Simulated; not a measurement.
Consider TaC in the rock salt structure (space group Fm-3m, No. 225; a = 4.476 Å).

(Cell as relaxed with PBE.)

Levels (PAW, earlier PAW set): PBE (420 eV, no SOC); r2SCAN (500 eV, no spin-orbit coupling).

Each level relaxes its own structure.

| base | PBE | r2SCAN |
|---|---|---|
| volume per atom | 11.21 Å³ | 11.11 Å³ |
| lattice parameter a | 4.476 Å | 4.463 Å |
| band gap | zero | zero |

One thing is altered: a fraction x = 0.25 of the Ta sites is given to W, ordered in a cell of 8 atoms (starting symmetry C2/m) and fully relaxed.

| quantity | PBE | r2SCAN |
|---|---|---|
| mixing energy (to 0.01 eV only: unlike meshes or grids) (against an end that may be hypothetical) | -0.01 eV/atom | … |
| shortest interatomic distance | 2.202 Å | … |
| deviation of the volume from the linear (Vegard-type) interpolation | -0.1 % | … |

Problem. What does r2SCAN give?

Solution. 
- mixing energy (to 0.01 eV only: unlike meshes or grids) (against an end that may be hypothetical), r2SCAN: -0.02 eV/atom
- shortest interatomic distance, r2SCAN: 2.189 Å
- deviation of the volume from the linear (Vegard-type) interpolation, r2SCAN: -0.1 %

PBE's shortest interatomic distance lies 0.013 Å above r2SCAN's (0.6 %); the two agree on the deviation of the volume from the linear. Neither level is exact; r2SCAN is the comparison here, not a measurement.

Each cell is one ordered arrangement of few atoms, which overstates ordering effects compared with a random alloy. Stability against distortions was not tested. The final runs are not spin-polarised. An odd electron count without spin: Ta3WC4 and TaC.
